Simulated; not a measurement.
# Al with two functionals, tensor shear ε_xy = +2.96 %

Consider Al in the fcc (Cu type) structure (space group Fm-3m, No. 225; a = 4.041 Å; relaxed with 0.1 eV smearing). Axes: x, y, z lie along the cube axes.

(Cell as relaxed with PBE.)

Levels (PAW, earlier PAW set): PBE (420 eV, spin-orbit coupling left out); r2SCAN (500 eV, without spin-orbit coupling).

Each level relaxes its own structure.

```tsv
base	PBE	r2SCAN
volume per atom	16.49 Å³	15.91 Å³
lattice parameter a	4.041 Å	3.992 Å
band gap	zero	zero
```

Perturbation: tensor shear ε_xy = +2.96 % (engineering shear γ = 0.0592); the atoms relax in the strained cell.

| quantity | PBE | r2SCAN |
|---|---|---|
| energy relative to the base (free energy F) | +5.9 meV/atom | +8.1 meV/atom |
| stress (xx, yy, zz, yz, xz, xy; compression positive) | (0.4, 0.4, 0.2, 0.0, 0.0, -2.1) GPa | (0.5, 0.5, 0.3, 0.0, 0.0, -2.9) GPa |
| shortest interatomic distance | 2.773 Å | 2.739 Å |

PBE's energy relative to the base lies 2.2 meV/atom below r2SCAN's; PBE's shortest interatomic distance lies 0.0332 Å above r2SCAN's (1.2 %). Neither level is exact; r2SCAN is the comparison here, not a measurement.

Whether these cells are dynamically stable was not tested.
